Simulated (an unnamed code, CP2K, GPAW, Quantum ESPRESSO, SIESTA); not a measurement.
## CdS (P6_3mc, 8 atoms in the cell) computed with different codes at matched settings

Self-consistent single point, at a second geometry (lattice scaled by 0.98). First geometry:

```
CELL_PARAMETERS angstrom
      4.18217     0.00000     0.00000
     -2.09109     3.62187     0.00000
      0.00000     0.00000    13.69136
ATOMIC_POSITIONS crystal
  Cd 0.00000 0.00000 0.00000
  Cd 0.00000 0.00000 0.50000
  Cd 0.66667 0.33333 0.75018
  Cd 0.33333 0.66667 0.25018
  S  0.00000 0.00000 0.81216
  S  0.00000 0.00000 0.31216
  S  0.66667 0.33333 0.56329
  S  0.33333 0.66667 0.06329
```

Shared settings, as the unnamed code writes them: kpoints.mp_grid.grid = 6 6 2; scf.occupations.method = gaussian; scf.occupations.width = 0.1 eV. Potentials and cutoffs stand in the table.

```csv
code,model,ΔF from the first geometry (meV/atom),pressure (GPa),largest force (eV/Å),gap on the mesh (eV),cutoff
GPAW,"PBE, GPAW PAW datasets PBE (gpaw-data 1.0.1)",17.2,3.67,0.092,–,550 eV
SIESTA,"GGA PBE, numerical atomic orbitals DZP, PseudoDojo PBE standard norm-conserving potentials (rewritten from UPF to PSML)",15.6,3.77,0.086,1.470,grid 300 Ry
unnamed code,"PBE, default PAW files",19.1,3.96,0.090,1.213,420 eV
CP2K,"PBE, GPW, DZVP-MOLOPT-SR-GTH basis, GTH-PBE potentials (GTH_POTENTIALS)",30.7,5.33,0.094,1.182,grid 500 Ry
Quantum ESPRESSO,"PBE, GBRV 1.5 ultrasoft (PBE) pseudopotentials",22.2,4.13,0.092,1.180,40 Ry
```

Size of the force on each atom (eV/Å): Sizes of forces hide their directions.

```json
[
 {"code": "GPAW", "Cd1": "0.010", "Cd2": "0.010", "Cd3": "0.006", "Cd4": "0.006", "S5": "0.092", "S6": "0.092", "S7": "0.087", "S8": "0.087"},
 {"code": "SIESTA", "Cd1": "0.001", "Cd2": "0.001", "Cd3": "0.001", "Cd4": "0.001", "S5": "0.085", "S6": "0.085", "S7": "0.086", "S8": "0.086"},
 {"code": "unnamed code", "Cd1": "0.009", "Cd2": "0.009", "Cd3": "0.006", "Cd4": "0.006", "S5": "0.090", "S6": "0.090", "S7": "0.088", "S8": "0.088"},
 {"code": "CP2K", "Cd1": "0.017", "Cd2": "0.017", "Cd3": "0.007", "Cd4": "0.007", "S5": "0.094", "S6": "0.094", "S7": "0.085", "S8": "0.085"},
 {"code": "Quantum ESPRESSO", "Cd1": "0.011", "Cd2": "0.011", "Cd3": "0.007", "Cd4": "0.007", "S5": "0.092", "S6": "0.092", "S7": "0.088", "S8": "0.088"}
]
```

A dash marks a value that a program does not give, or that is left out as unsure.

No gap is tabulated for GPAW: it is not read from that output, or partly filled or unconverged empty levels leave it unsure.

Gaps are read on the mesh.

The spread over the programs that give each value: ΔF from the first geometry within 15.1 meV/atom; pressure within 1.66 GPa; largest force within 0.008 eV/Å; gap on the mesh within 0.290 eV.

SIESTA and CP2K use small atom-centred bases, whose incompleteness enters pressures, forces and empty levels differently from a plane-wave cutoff. The unnamed code's pressure is given at a fixed set of plane waves, as the other plane-wave codes print theirs; with its correction for the finite basis it is 4.00 GPa. In the pressure, CP2K (by 1.37) lies more than 1 GPa from the median of the plane-wave programs. In the gap, SIESTA (by 0.274) lies more than 0.12 eV from the median of the plane-wave programs.

The starting cell was generated: these elements placed on a structure prototype, without a prior relaxation; it need not be a known phase or ordering of this composition. Its lattice was rescaled by a random factor within 2.5 % of one. For this run, on top of that: lattice scaled by 0.98.

Left out of this page: ABINIT (with a known weakness of the program).

Keys are those of the unnamed code.
